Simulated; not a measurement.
Start from SiC in the zinc blende structure (space group F-43m, No. 216; a = 4.3797 Å).

Modification: an isotropic linear strain of +1.46 %; the atoms relax in the strained cell.

Levels (PAW, earlier PAW set): PBE (420 eV, no spin-orbit coupling); r2SCAN (500 eV, without spin-orbit coupling); HSE06 (420 eV, scalar-relativistic without spin-orbit coupling); PBE+SOC (420 eV, with spin-orbit coupling); HSE06+SOC (420 eV, spin-orbit coupling included).

One geometry, relaxed with PBE, under each level:

Notes on the quantities. hole mass: degenerate bands, along [100].

The valence-band top lists the three highest levels at Γ (Kramers pairs under SOC), from the VBM.

| level | band gap | lowest conduction level above the VBM at special points | valence-band top at Γ | electron mass | hole mass | pressure |
|---|---|---|---|---|---|---|
| PBE | 1.41 eV | X 1.41 eV; U 3.06 eV; K 3.06 eV; L 4.91 eV | 0.00, 0.00, 0.00 eV | 0.69 mₑ along k, 0.23 mₑ across (at X) | 0.34, 0.59, 0.59 mₑ (at Γ) | -8.50 GPa |
| r2SCAN | 1.75 eV | X 1.75 eV; U 3.46 eV; K 3.46 eV; L 5.42 eV | – | 0.66 mₑ along k, 0.23 mₑ across (at X) | 0.33, 0.57, 0.57 mₑ (at Γ) | -12.02 GPa |
| HSE06 | ? | ? | – | – | – | – |
| PBE+SOC | 1.41 eV | X 1.41 eV; U 3.05 eV; K 3.05 eV; L 4.90 eV | 0.00, 0.00, -0.01 eV | 0.69 mₑ along k, 0.23 mₑ across (at X) | 0.40, 0.59 mₑ (at Γ) | -8.50 GPa |
| HSE06+SOC | ? | ? | ? | – | – | – |

Problem. Give the withheld HSE06 and HSE06+SOC results.

Solution. 
- HSE06, band gap: 2.26 eV
- HSE06, lowest conduction level above the VBM at special points: X 2.26 eV; U 4.02 eV; K 4.02 eV; Γ 6.78 eV
- HSE06+SOC, band gap: 2.25 eV
- HSE06+SOC, lowest conduction level above the VBM at special points: X 2.25 eV; U 4.01 eV; K 4.01 eV; Γ 6.77 eV
- HSE06+SOC, valence-band top at Γ: 0.00, 0.00, -0.02 eV

Single points use the geometry relaxed with PBE. Their cutoffs differ, which shifts pressures a little. The hybrid gap comes from the SCF mesh plus the semilocal run's edge points and a few special points and is an upper bound. Differences between runs with and without spin-orbit coupling are approximate. Masses are band curvatures over ±0.01 Å⁻¹ around the edge. Along k means along the line from Γ to the band edge. Whether these cells are dynamically stable was not tested.
